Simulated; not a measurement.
For YN (rock-salt structure, Fm-3m, No. 225, reached by relaxing a GeS-type start), LDA (plane waves, PAW) gives:

| Item | Value |
|---|---|
| lattice parameter a | 4.820 Å |
| bulk modulus B0 | 182 GPa |
| cohesive energy | 7.43 eV/atom |
| band gap | 0.02 eV |

Question: What does PBE (plane waves, PAW) give for the same quantities?

Answer: 
- lattice constant a: 4.906 Å (increases by 1.8 %)
- bulk modulus: 160 GPa (drops by 12 %)
- cohesive energy: 6.43 eV/atom (shrinks by 1.00 eV/atom)
- band gap: 0.21 eV (increases by 0.19 eV)

Changes are worked out from the printed values.

Unless a cell is named, each level is at its own relaxed cell (LDA 14.00, PBE 14.76 Å³/atom).

Levels without +SOC have no spin–orbit coupling; where heavier elements are present it shifts gaps, mostly down, and can invert bands. Density-functional gaps are differences of (generalised) Kohn–Sham levels.

Caveats: the bulk modulus is −V dP/dV from two relaxed cells at ±2 % in volume (LDA, PBE). The program's density-functional and Hartree–Fock values are scalar-relativistic unless marked +SOC, with PAW data made under PBE.

The start was made by putting Y and N into the GeS prototype; it relaxed to rock salt, the known phase of YN.
